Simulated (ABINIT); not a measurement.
Input and output of a self-consistent single point for a sheet of ZrS₂ (3 atoms in the cell) (ABINIT).

Computed with PBE, norm-conserving pseudopotentials (PseudoDojo nc-sr-05 PBE standard) (plane waves; ABINIT).

The change in words: atoms moved at random. Reference geometry:
```xyz
3
Lattice="3.6214 0.0000 0.0000 -1.8107 3.1362 0.0000 0.0000 0.0000 16.9473" Properties=species:S:1:pos:R:3 pbc="T T T"
Zr     0.0000     0.0000     8.4737
S      0.0000     2.0908     9.9473
S      1.8107     1.0454     7.0000
```

Reference input (self-consistent single point, DFT, PBE, plane waves, norm-conserving pseudopotentials (PseudoDojo nc-sr-05 PBE standard)): pseudos = [Zr.upf, S.upf]; ecut = 66 Ry; ixc = 11; occopt = 7; tsmear = 0.00183747 Ha; ngkpt = 6 6 1; nshiftk = 1; shiftk = 0 0 0; potentials = PseudoDojo nc-sr-05 PBE standard; nband = 17; kptopt = 1; nstep = 100. This run's input differs from it in these lines:

```diff
@@ -5,4 +5,4 @@
 rprim
-         3.6213666048    0.0000003596    0.0000000000
-        -1.8106836139    3.1361952964    0.0000000000
+         3.6213660000    0.0000000000    0.0000000000
+        -1.8106840000    3.1361960000    0.0000000000
          0.0000000000    0.0000000000   16.9473320000
@@ -13,5 +13,5 @@
 xcart
-         0.0000000000    0.0000000000    8.4736660000
-        -0.0000002076    2.0907969841    9.9473382014
-         1.8106831986    1.0453986719    6.9999937986
+        -0.0011805660    0.0019946207    8.4748014712
+        -0.0255874212    2.0689641822    9.9465247295
+         1.8374499871    1.0652371972    6.9996717993
       Angstrom
```

Log, with long lists cut:

```
--- !BeginCycle
solver: {iscf: 7, nstep: 100, nline: 4, wfoptalg: 0, }
tolerances: {toldfe: 1.00E-09, }
...

     iter   Etot(hartree)      deltaE(h)  residm     vres2
 ETOT  1  -72.662438493276    -7.266E+01 8.850E-02 4.070E+02
 ETOT  2  -72.677128726909    -1.469E-02 2.051E-02 2.070E+03
 ETOT  3  -72.797755096560    -1.206E-01 9.072E-03 1.344E+02
 ETOT  4  -72.798024455592    -2.694E-04 6.640E-03 8.640E+01
 ETOT  5  -72.797681791778     3.427E-04 4.734E-03 9.419E+01
   [... 10 lines left out ...]
 ETOT 16  -72.798435097126    -8.713E-09 6.352E-05 3.805E-03
 ETOT 17  -72.798435104871    -7.745E-09 4.867E-05 2.176E-04
 ETOT 18  -72.798435104541     3.300E-10 3.327E-05 1.614E-04
 ETOT 19  -72.798435105316    -7.754E-10 2.586E-05 9.111E-05
 At SCF step   19, etot is converged :
  for the second time, diff in etot=  7.754E-10 < toldfe=  1.000E-09

 Cartesian components of stress tensor (hartree/bohr^3)
  sigma(1 1)= -3.43642852E-05  sigma(3 2)= -1.22196491E-05
  sigma(2 2)= -4.28545992E-05  sigma(3 1)= -1.48960135E-05
  sigma(3 3)= -4.87697985E-06  sigma(2 1)=  5.26005291E-06

 ----iterations are completed or convergence reached----

 reduced coordinates (array xred) for    3 atoms
      -0.000008000006      0.000636000014      0.500066999997
       0.322786999997      0.659705000006      0.586908000003
       0.677220999997      0.339659000011      0.413025000000
 cartesian forces (eV/Angstrom) at end:
    1      0.00423496447899    -0.01146454168678    -0.02809840815382
    2      0.17655158162820     0.15230808949030     0.07502584586212
   [... lines left out ...]
 Fermi (or HOMO) energy (hartree) =  -0.06974   Average Vxc (hartree)=  -0.14598
   [... lines left out ...]
total_energy        : -7.27984351053164E+01
total_energy_eV     : -1.98094616205806E+03
band_energy         : -1.43272587210529E+01
...

-Cartesian components of stress tensor (GPa)         [Pressure=  8.0511E-01 GPa]
- sigma(1 1)= -1.01103200E+00  sigma(3 2)= -3.59514429E-01
- sigma(2 2)= -1.26082563E+00  sigma(3 1)= -4.38255775E-01
- sigma(3 3)= -1.43485677E-01  sigma(2 1)=  1.54756074E-01

 Calculation completed.
```

The run converged in 19 iterations. Against the reference run the free energy rises by 2.6 meV/atom, the largest force goes from 0.045 to 0.245 eV/Å and the gap on the mesh goes from 0.994 to 0.952 eV.

The starting cell was generated: these elements placed on a structure prototype, without a prior relaxation; it need not be a known phase or ordering of this composition. Its lattice was rescaled in the plane by a random factor within 2.5 % of one. For this run, on top of that: atoms moved at random.

Cost on one core of a shared machine: roughly 3 min.
